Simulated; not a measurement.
Alloy series in Li

The parent structure is Li in the bcc (W type) structure (space group Im-3m, No. 229; a = 3.4352 Å).

The other end (x = 1) is K in the bcc (W type) structure (space group Im-3m, No. 229): 73.56 Å³/atom, gap zero.

K replaces a fraction x of Li; each row is one arrangement (x, atoms in the cell, starting space group or random), fully relaxed.

Computed with PBE (PAW, no SOC).

Notes on the quantities. mixing energy: to 0.01 eV only: unlike meshes or grids.

```
change                      shortest interatomic distance     density  mixing energy
--------------------------  -----------------------------  ----------  -------------
base                                              2.975 Å  0.57 g/cm³              –
x(K) = 0.25, 4 atoms, R-3m                        3.444 Å  0.79 g/cm³            ___
x(K) = 0.25, 4 atoms, Cmmm                            ___  0.78 g/cm³  +0.10 eV/atom
x(K) = 0.5, 4 atoms, Fd-3m                            ___  0.87 g/cm³  +0.16 eV/atom
x(K) = 0.75, 4 atoms, Immm                            ___  0.87 g/cm³  +0.10 eV/atom
```

Task: What belongs in the blanks?

Result: 
- x(K) = 0.25, 4 atoms, R-3m, mixing energy: +0.19 eV/atom
- x(K) = 0.25, 4 atoms, Cmmm, shortest interatomic distance: 2.926 Å
- x(K) = 0.5, 4 atoms, Fd-3m, shortest interatomic distance: 3.844 Å
- x(K) = 0.75, 4 atoms, Immm, shortest interatomic distance: 3.849 Å

These are small ordered cells, not random alloys; other orderings at the same x differ. Whether these cells are dynamically stable was not tested. Under x(K) = 0.25, 4 atoms, Cmmm the cell changed shape so far that it is another structure.
